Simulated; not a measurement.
Take HfSi2 (space group Cmcm, No. 63; a = 3.6503 Å, b = 14.3497 Å, c = 3.6352 Å) as the base. Axes: x, y, z lie along a, b, c of the conventional cell.

Structures relaxed with Kohn–Sham DFT with the PBEsol functional, run with PAW and 420 eV plane waves, no spin-orbit coupling.

Base:

Simulated powder pattern, Cu Kα1, λ = 1.54056 Å (kinematic, ideal powder, no thermal factors, no anomalous dispersion; the 10 strongest lines at most, above 2 %, up to 2θ = 90°):

```json
[
 {"2θ (°)": "24.80", "I/Imax (%)": "25", "hkl": "(040)"},
 {"2θ (°)": "25.15", "I/Imax (%)": "43", "hkl": "(110)"},
 {"2θ (°)": "27.48", "I/Imax (%)": "65", "hkl": "(021)"},
 {"2θ (°)": "35.37", "I/Imax (%)": "24", "hkl": "(111)"},
 {"2θ (°)": "37.58", "I/Imax (%)": "17", "hkl": "(060)"},
 {"2θ (°)": "39.71", "I/Imax (%)": "100", "hkl": "(131)"},
 {"2θ (°)": "39.93", "I/Imax (%)": "31", "hkl": "(150)"},
 {"2θ (°)": "45.35", "I/Imax (%)": "17", "hkl": "(061)"},
 {"2θ (°)": "49.93", "I/Imax (%)": "15", "hkl": "(200)"},
 {"2θ (°)": "57.93", "I/Imax (%)": "18", "hkl": "(221)"}
]
```

After one change:

Simulated powder pattern, Cu Kα1, λ = 1.54056 Å (kinematic, ideal powder, no thermal factors, no anomalous dispersion; the 10 strongest lines at most, above 2 %, up to 2θ = 90°):

```json
[
 {"2θ (°)": "25.63", "I/Imax (%)": "23"},
 {"2θ (°)": "25.99", "I/Imax (%)": "42"},
 {"2θ (°)": "27.21", "I/Imax (%)": "67"},
 {"2θ (°)": "35.63", "I/Imax (%)": "23"},
 {"2θ (°)": "38.86", "I/Imax (%)": "17"},
 {"2θ (°)": "40.22", "I/Imax (%)": "100"},
 {"2θ (°)": "41.30", "I/Imax (%)": "29"},
 {"2θ (°)": "49.03", "I/Imax (%)": "16"},
 {"2θ (°)": "65.98", "I/Imax (%)": "24"},
 {"2θ (°)": "85.70", "I/Imax (%)": "17"}
]
```

### Question
Which of these changes matches the shifts?
A. biaxial strain +2.12 %, plane normal [001], relaxed out of plane
B. isotropic strain −2.96 %
C. biaxial strain −3.18 %, plane normal [001], relaxed out of plane
D. isotropic strain +4.33 %

### Answer
C, biaxial strain −3.18 %, plane normal [001], relaxed out of plane. Its volume per atom is 15.19 Å³ against 15.87 Å³, and its space group is Cmcm (No. 63).

Stability against distortions was not tested. The final runs are not spin-polarised.
